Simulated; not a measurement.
Structures of equal composition on the (111)A surface of zinc-blende InP (In plane on top): 2x2 O adatom at H3; 2x2 O adatom at T4. The slabs share one bottom face, and each structure is named by its start. These are constructed structures in small cells; real faces may alloy, dewet or reconstruct in larger ones, and not all known structures of the face are among them. Slabs of about 14 Å, Fermi-Dirac smearing of 0.025 eV. Bottom of the slabs: H caps. Relaxed from the named starts with such symmetry as they have, on meshes of like density; energies extrapolated to zero smearing; spin only where a row says so; no spin-orbit coupling, no U. Brackets mark spin-polarised runs, whose order is one that fits the cell. Where a second, spin-polarised start was run, the lower counts.

Calculation: PBE (plane waves to 420 eV, PAW).

Task: Rank these by energy per 1x1 cell (lowest first), as PBE gives it.

Result: 2x2 O adatom at T4 (0.000 eV [spin start, no net moment], no gap on the mesh), 2x2 O adatom at H3 (0.049 eV [spin, 0.9 μB a cell], a gap of only 0.03 eV on the mesh by band count, about as small as the smearing)
